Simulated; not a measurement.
A self-consistent single point of TiCo (Pm-3m, 2 atoms in the cell) with the unnamed code.

Level of theory: LDA (PW92), PAW files made with PBE (plane waves; the unnamed code).

```
TiCo
1.0
    2.92310     0.00000     0.00000
    0.00000     2.92310     0.00000
    0.00000     0.00000     2.92310
Ti Co
1 1
Direct
  0.00000   0.00000   0.00000
  0.50000   0.50000   0.50000
```
Moments meant for the start (each program seeds them in its own way; μB, in the order of the atoms Ti Co): 1.0 3.0.

Reference input (self-consistent single point, DFT, PBE, plane waves, PAW files): kpoints.mp_grid.grid = 15 15 15; hamiltonian.xc = pbe; hamiltonian.pseudopotentials = {kind: paw} (the program's default PAW files); magnetization.spin_polarized = true; scf.occupations.method = gaussian; scf.occupations.width = 0.272 eV. This run's input differs from it in these lines:

Unnamed-code input:
```diff
@@ -11,3 +11,3 @@
 hamiltonian:
-  xc: pbe
+  xc: lda
   pseudopotentials: { paw: { folder: ./paw }, kind: paw }
```

The program printed (abridged):

```
SCF iter   1: F=—  HF=-7514.832118 eV  |F-HF|=—  |Δ(HF+E_count)|=         —  Δρ=2.15e-1 (↑2.15e-1 ↓1.39e-1)  dr2=2.08e0  dr2_m=6.91e0  M=0.933 μB ∫|m|=1.135 μB  β_m=0.30  ethr=3.10e-3  ⟨swp⟩=4.5  Hψ=18158  notcnv=0
Mixer restart at iter 1: flushing history
all-band conjugate gradients solve this SCF's bands
preconditioner: auto → none
   [... lines left out ...]
SCF iter  13: F=—  HF=-7514.018660 eV  |F-HF|=—  |Δ(HF+E_count)|=   9.44e-9  Δρ=1.69e-6 (↑1.69e-6 ↓7.36e-7)  dr2=6.96e-10  dr2_m=9.37e-11  M=0.000 μB ∫|m|=0.000 μB  β_m=0.95  ethr=2.76e-11  ⟨swp⟩=2.1  Hψ=8849  notcnv=0  defer=91
SCF iter  14: F=-7514.018660 eV  HF=-7514.018660 eV  |F-HF|=1.29e-9  |Δ(HF+E_count)|=  2.13e-10  Δρ=1.25e-6 (↑1.25e-6 ↓1.22e-6)  dr2=1.45e-9  dr2_m=5.75e-13  M=0.000 μB ∫|m|=0.000 μB  ethr=2.40e-12  ⟨swp⟩=3.1  Hψ=16648  notcnv=0
SCF 1 converged in 14 iterations: F = -7514.018660 eV  dr2 = 1.45e-9
WARN: the starting moments were not kept: the SCF closed with an absolute magnetisation of 3.3e-6 μB, where they sum to 4 μB in size (2 sites) …
Magnetization: 0.0000 μB (14.5000 up, 14.5000 down)
   [... lines left out ...]
Absolute magnetization: 0.0000 μB (∫|ρ↑−ρ↓|, with the PAW one-centre terms)
Free energy (F): -7514.018660 eV
Fermi energy:    17.476729 eV
   [... lines left out ...]
  atom   2  Co     0.00000000    -0.00000000     0.00000000
--- Stress (GPa, compression-positive) ---
       -4.237939       0.000000       0.000000
        0.000000      -4.237939       0.000000
        0.000000       0.000000      -4.237939
  P = ⅓ Tr σ = -4.2379 GPa (-42.379 kbar)
  The stress holds the Pulay correction. Without it, at fixed plane waves, as pw.x and ABINIT print it: P = -4.3129 GPa
```

The run converged in 14 iterations. Against the reference run the pressure goes from 11.49 to -4.24 GPa and the size of the net moment goes from 0.33 to 0.00 μB/atom.

The starting cell comes from a database of computed structures (which also holds hypothetical and non-ambient phases and stackings), without a prior relaxation at this level. Its lattice was rescaled by a random factor within 2.5 % of one. The starting moments vanished: the run ended non-magnetic, which need not be the lowest state. The program warned that a starting moment was not kept. With a pressure of about -4 GPa the cell is away from its equilibrium volume at this level. The unnamed code's pressure includes its estimate of the finite-basis (Pulay) stress.
